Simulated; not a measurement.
**LiTaS2, pressure series**

The parent structure is LiTaS$_{2}$ (space group P6_3/mmc, No. 194; a = 3.3568 Å, c = 12.9598 Å; a cell from a computed database, its experimental status unchecked).

Cell and atoms are relaxed at each pressure.

Levels (PAW, earlier PAW set): PBE (420 eV, spin-orbit coupling left out); r2SCAN (500 eV, spin-orbit coupling left out).

The base cell above is that of PBE; each level relaxes its own structures.

```
case               band gap, PBE  band gap, r2SCAN
-----------------  -------------  ----------------
pressure −2 GPa          0.73 eV           0.86 eV
pressure −1 GPa          0.74 eV           0.87 eV
pressure 0.9 GPa         0.74 eV           0.87 eV
pressure 2.1 GPa         0.74 eV                 ?
pressure 4.5 GPa         0.75 eV                 ?
pressure 9 GPa           0.74 eV           0.86 eV
pressure 15 GPa          0.73 eV           0.84 eV
pressure 22.5 GPa        0.69 eV                 ?
pressure 30 GPa          0.65 eV                 ?
```

**Question.** Some entries are withheld; estimate them.

**Answer.** 
- pressure 2.1 GPa, band gap, r2SCAN: 0.87 eV
- pressure 4.5 GPa, band gap, r2SCAN: 0.87 eV
- pressure 22.5 GPa, band gap, r2SCAN: 0.81 eV
- pressure 30 GPa, band gap, r2SCAN: 0.77 eV

PBE lies below r2SCAN in every row, by 0.11 eV to 0.13 eV. Near ties aside, they put the cases in the same order.

Spin-orbit coupling, missing from the scalar runs, can matter with Ta. Load acts through the strain it causes; cell and atoms are relaxed under it. Whether these cells are dynamically stable was not tested. Competing high-pressure phases were not computed.
